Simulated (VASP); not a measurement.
# PbF2: energy against strain

PbF2 (fluorite, Fm-3m, 17.947 Å³/atom and stress up to 0.02 GPa in the relaxed cell, cube axes along x, y and z) under a strain ε along a cube axis (axis z), the other axes held. PBE in VASP (plane waves, PAW), 600 eV, 10×10×10 Γ-centred mesh, Gaussian smearing 0.05 eV; ions are relaxed, or left where forces stay under 0.02 eV/Å, within the symmetry of each cell. The cutoff is fixed, so the plane-wave basis grows with the cell. This Pulay effect, which the printed stress leaves out, tilts the energies and moves their minimum off zero strain; the tilt is no property of the crystal.

Here s stands for strain and y for E less E0.

```
strain (%)  E less E0 (meV/atom)
----------  --------------------
-1.50                       1.82
-1.00                       0.90
-0.50                       0.30
0.00                        0.00
0.50                       -0.02
1.00                        0.25
1.50                        0.80
3.00                           ?
```

Q: Using a parabola, estimate the missing y at s = 3.00 from the other rows, showing the fit.

A: Least squares gives y = -0.005 - 0.3343·s + 0.5838·s². Residuals (row less fit): 0.010, -0.013, -0.008, 0.005, 0.006, 0.006, -0.007; standard error 0.011 (degrees of freedom: 4). Twice the quadratic coefficient over the volume, 2 × 0.5838 meV × 10⁴ × 0.1602 / 17.947 Å³, is the elastic constant C11 = 104.2 ± 0.9 GPa (± standard error of the fit, which holds the terms cut off). At the withheld row, y = -0.005 - 0.3343 × 3.0 + 0.5838 × 3.0² = 4.246 meV/atom. The calculation gives 4.08 meV/atom, 0.166 meV/atom below the prediction (4.0 % of the range of y in the table). The row lies outside the fitted rows, so this is an extrapolation. From the scatter of the fitted rows alone, a prediction at this place has a standard error of 0.042 meV/atom, so the miss is 4.0 times that.

A polynomial of degree 3 through the 12 other runs of the series gives 4.08 there, so most of the miss is curvature that the fit leaves out. Spin-orbit coupling is left out, which can shift these values for the heavy elements here. PbF2 is here the β form. Rows are the converged runs of the series near zero and its far end, less any whose ions stayed unrelaxed beside relaxed ones; series whose fitted rows scatter by over a few per cent of the range, as at a crossing or softening among them, aren't shown in this form. Most that stay on the fit to the last digits aren't either.
